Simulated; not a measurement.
A structure of Be 7H (hcchhch) (a stacking that need not occur in nature) off equilibrium:

```yaml
crystal:
  lattice:
    - [2.23241, 0.00000, 0.00000]
    - [-1.11620, 1.93332, 0.00000]
    - [0.00000, 0.00000, 12.75926]
  atoms:
    - { symbol: Be, position: [0.00000, 0.00000, 0.00000] }
    - { symbol: Be, position: [0.66667, 0.33333, 0.14286] }
    - { symbol: Be, position: [0.33333, 0.66667, 0.28571] }
    - { symbol: Be, position: [0.00000, 0.00000, 0.42857] }
    - { symbol: Be, position: [0.33333, 0.66667, 0.57143] }
    - { symbol: Be, position: [0.00000, 0.00000, 0.71429] }
    - { symbol: Be, position: [0.66667, 0.33333, 0.85714] }
```

These are PBE (plane waves to 420 eV, PAW) values and carry that method's errors. Scalar-relativistic, without spin–orbit coupling. Its k-point mesh 21×21×3, Fermi–Dirac width 0.05 eV.

Task: What forces act on the atoms (eV/Å, in the order given), and what is the pressure?

Result: 
```csv
atom,Fx,Fy,Fz
Be1,0.000,0.000,-0.123
Be2,0.000,0.000,-0.116
Be3,0.000,0.000,0.116
Be4,0.000,0.000,0.123
Be5,0.000,0.000,-0.123
Be6,0.000,0.000,0.000
Be7,0.000,0.000,0.123
```

Pressure: 0.27 GPa.
